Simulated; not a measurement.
The reference is MgS in the rock salt structure (space group Fm-3m, No. 225).

```xyz
2
Lattice="0.0000 2.5776 2.5776 2.5776 0.0000 2.5776 2.5776 2.5776 0.0000" Properties=species:S:1:pos:R:3 pbc="T T T"
Mg     2.5776     2.5776     2.5776
S      0.0000     0.0000     0.0000
```

Cartesian axes are those of the cell as printed.

Level of theory: PBE-D3(BJ)/PAW, no SOC.

Base values:

* **Electron mass**: 0.53 mₑ along k, 0.29 mₑ across (at X)
* **Valence-band top at Γ**: 0.00, 0.00, 0.00 eV
* **Band gap**: 2.85 eV

One thing is altered: uniaxial stress, 3 GPa tension along z; all other stress components relax to zero.

**Question.** Predict the new secant Young's modulus along z.

**Answer.** The secant Young's modulus along z is 130 GPa.

**Question.** Estimate the effect on the electron mass.

**Answer.** The electron mass changes from 0.53 mₑ along k, 0.29 mₑ across (at X) to 0.51 mₑ along k, 0.30 mₑ across (at X).

**Question.** What does the calculation give for the valence-band top at Γ after the change?

**Answer.** The valence-band top at Γ (three highest levels, from the VBM) goes from 0.00, 0.00, 0.00 eV to 0.00, -0.11, -0.11 eV.

**Question.** What does the calculation give for the band gap after the change?

**Answer.** The band gap drops by 0.15 eV to 2.70 eV.

Load acts through the strain it causes; cell and atoms are relaxed under it. Masses are band curvatures over ±0.01 Å⁻¹ around the edge. Along k means along the line from Γ to the band edge. Stability under load was not tested beyond the relaxation. The base started in Pnma and relaxed to Fm-3m at this level.
